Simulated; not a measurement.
A self-consistent single point of a (001) slab of Na (cut from a parent of space group no. 229; 6 atoms in the cell) with the unnamed code.

Method of the run: PBE, PAW files (plane waves; the unnamed code).

```
CELL_PARAMETERS angstrom
      4.14872     0.00000     0.00000
      0.00000     4.14872     0.00000
      0.00000     0.00000    26.52010
ATOMIC_POSITIONS crystal
  Na 0.00000 0.00000 0.38099
  Na 0.50000 0.50000 0.30166
  Na 0.00000 0.00000 0.53967
  Na 0.50000 0.50000 0.46033
  Na 0.00000 0.00000 0.69834
  Na 0.50000 0.50000 0.61901
```

Reference input (self-consistent single point, DFT, PBE, plane waves, PAW files): kpoints.mp_grid.grid = 5 5 1; hamiltonian.xc = pbe; hamiltonian.pseudopotentials = {kind: paw} (the program's default PAW files); scf.occupations.method = gaussian; scf.occupations.width = 0.272 eV. This run's input differs from it in these lines:

Unnamed-code input:
```diff
@@ -14,3 +14,3 @@
 kpoints:
-  mp_grid: { grid: [5, 5, 1] }
+  mp_grid: { grid: [6, 6, 1] }
 hamiltonian:
```

Output, abridged:

```
SCF iter   1: F=—  HF=-8918.406007 eV  |F-HF|=—  |Δ(HF+E_count)|=         —  Δρ=4.62e-3  dr2=2.43e0  ethr=3.10e-3  ⟨swp⟩=9.1  Hψ=1622  notcnv=0
all-band conjugate gradients solve this SCF's bands
preconditioner: auto → LDOS
SCF iter   2: F=—  HF=-8918.148000 eV  |F-HF|=—  |Δ(HF+E_count)|=   2.58e-1  Δρ=2.51e-3  dr2=5.54e-1  ethr=3.10e-3  ⟨swp⟩=2.7  Hψ=462  notcnv=0  defer=1
   [... lines left out ...]
SCF iter   5: F=—  HF=-8918.112709 eV  |F-HF|=—  |Δ(HF+E_count)|=   7.30e-5  Δρ=5.37e-5  dr2=1.45e-4  ethr=2.53e-6  ⟨swp⟩=1.3  Hψ=330  notcnv=0
SCF iter   6: F=—  HF=-8918.112700 eV  |F-HF|=—  |Δ(HF+E_count)|=   9.02e-6  Δρ=3.15e-5  dr2=2.40e-6  ethr=2.69e-7  ⟨swp⟩=1.6  Hψ=362  notcnv=0
SCF iter   7: F=—  HF=-8918.112676 eV  |F-HF|=—  |Δ(HF+E_count)|=   2.47e-5  Δρ=2.61e-6  dr2=2.18e-7  ethr=4.44e-9  ⟨swp⟩=2.0  Hψ=593  notcnv=0
SCF iter   8: F=-8918.112676 eV  HF=-8918.112676 eV  |F-HF|=5.09e-11  |Δ(HF+E_count)|=   1.03e-8  Δρ=4.92e-7  dr2=2.01e-9  ethr=1.85e-10  ⟨swp⟩=9.5  Hψ=1394  notcnv=0
SCF 1 converged in 8 iterations: F = -8918.112676 eV  dr2 = 2.01e-9
Free energy (F): -8918.112676 eV
Internal energy: -8918.018432 eV  (E = F + TS)
E sigma→0 (E₀):  -8918.065554 eV
Entropy (-TS):   -0.094244 eV (-15.707 meV/atom)
Fermi energy:    -0.483233 eV
--- Forces (eV/Å), atoms counted from 1 ---
  atom   1  Na     0.00000000     0.00000000     0.00776218
  atom   2  Na     0.00000000     0.00000000    -0.00427932
  atom   3  Na     0.00000000     0.00000000     0.01808732
  atom   4  Na     0.00000000     0.00000000    -0.01808732
  atom   5  Na     0.00000000     0.00000000     0.00427932
  atom   6  Na     0.00000000     0.00000000    -0.00776218
--- Stress (GPa, compression-positive) ---
       -0.111331       0.000000       0.000000
        0.000000      -0.111331       0.000000
        0.000000       0.000000       0.012050
  P = ⅓ Tr σ = -0.0702 GPa (-0.702 kbar)
  The stress holds the Pulay correction. Without it, at fixed plane waves, as pw.x and ABINIT print it: P = -0.0722 GPa
```

The run converged in 8 iterations. Against the reference run the free energy falls by 11.2 meV/atom and the largest force goes from 0.068 to 0.018 eV/Å. The atoms are the same in both runs, so these shifts are k-mesh error: forces this small aren't converged on the 5×5×1 mesh, and the 6×6×1 mesh isn't shown to be converged either.

The starting cell comes from a database of computed structures (which also holds hypothetical and non-ambient phases and stackings), without a prior relaxation at this level. The slab is cut from that crystal, and its faces are unrelaxed. Its lattice was rescaled in the plane by a random factor within 2.5 % of one.
